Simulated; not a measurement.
Take GaP in the zinc blende structure (space group F-43m, No. 216; a = 5.506 Å) as the base. Axes: x, y, z lie along the cube axes.

Computed with an electronic-structure code, PBE, PAW, cutoff 420 eV, no spin-orbit coupling.

Base values:

The band gap is 1.58 eV and the volume per atom comes out as 20.86 Å³. The gap character is direct at Γ.

Perturbation: biaxial strain −2.00 %, plane normal [001], relaxed out of plane (Cartesian); in-plane vectors clamped, the third vector and the atoms free.

Task: How does this affect the band gap, energy relative to the base, volume per atom and gap character?

Result: The band gap shrinks by 0.15 eV, from 1.58 eV to 1.43 eV; the energy increases by 7.3 meV/atom; the volume per atom decreases by 0.49 Å³, from 20.86 Å³ to 20.37 Å³; the gap character changes from direct at Γ to indirect, Γ → Γ–X (87 % along).

Whether these cells are dynamically stable was not tested. The real GaP has an indirect gap at ambient pressure; PBE orders its close-lying valleys differently. k-point labels follow each cell's own Brillouin zone.
